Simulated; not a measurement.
**TlBiS2: strain along the normal**

TlBiS2 (R-3m, 26.133 Å³/atom and stress up to 0.01 GPa in the relaxed cell, c along z) under an equal strain ε in the (0001) plane with the normal axis free, as in a coherent film. PBEsol in a plane-wave DFT program (PAW, default set), 420 eV, 9×9×9 Γ-centred mesh, Fermi-Dirac smearing 0.05 eV; ions are relaxed, or left where forces stay under 0.02 eV/Å, within the symmetry of each cell.

Here s stands for strain and y for normal strain.

```
strain (%)  normal strain (%)
----------  -----------------
-1.20                    1.32
-0.60                    0.68
0.00                     0.00
0.60                    -0.63
1.20                    -1.32
3.00                        ?
```

Using a straight line, estimate the missing y at s = 3.00 from the other rows, showing the fit.

Means: s 0, y 0.010. About the means, the sum of products is -3.9540 and the sum of squares of s is 3.6000; the slope is their ratio. Least squares gives y = 0.010 - 1.0983·s. Residuals (row less fit): -0.008, 0.011, -0.010, 0.019, -0.012; standard error 0.016 (degrees of freedom: 3). The slope, -1.098 ± 0.009, is the elastic response of the normal axis, −2C13/C33. At the withheld row, y = 0.010 - 1.0983 × 3.0 = -3.285%. The calculation gives -3.39%, 0.105% below the prediction (2.2 % of the range of y in the table). The row lies outside the fitted rows, so this is an extrapolation. From the scatter of the fitted rows alone, a prediction at this place has a standard error of 0.031%, so the miss is 3.4 times that.

A polynomial of degree 2 through the 10 other runs of the series gives -3.38 there, so most of the miss is curvature that the fit leaves out. This level leaves no gap over 0.05 eV at strain 3.00 %. The start is a measured cell from the literature; how it stands against other phases or cation orders wasn't checked. Spin-orbit coupling is left out, which can shift these values for the heavy elements here. Rows are the converged runs of the series near zero and its far end, less any whose ions stayed unrelaxed beside relaxed ones; series whose fitted rows scatter by over a few per cent of the range, as at a crossing or softening among them, aren't shown in this form. Most that stay on the fit to the last digits aren't either.
